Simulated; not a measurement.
A (0001) superlattice of 11 layers of ZnSe and 5 of CdSe (both in the wurtzite type), in-plane lattice that of ZnSe; the cell holds Zn11Se16Cd5 (ZnSe held in this type, which need not be the stable form). The layers are 36.6 Å (ZnSe) and 19.1 Å (CdSe) thick, and the averaged potential energy of an electron has a slope of +1.6 MV/cm × e in ZnSe.

These are PBE (plane waves to 420 eV, PAW) values and carry that method's errors. No spin–orbit coupling. Its k-point mesh 9×9×1, Fermi–Dirac width 0.01 eV.

**Question.** What slope does periodicity ask of CdSe, and what drop builds up across ZnSe?

**Answer.** The potential must return over a period, so the slope in CdSe is −(+1.6) × 36.6 / 19.1 = -3.1 MV/cm × e if the steps at the two interfaces cancel; the supercell shows -3.1. The drop across ZnSe is 0.59 eV.
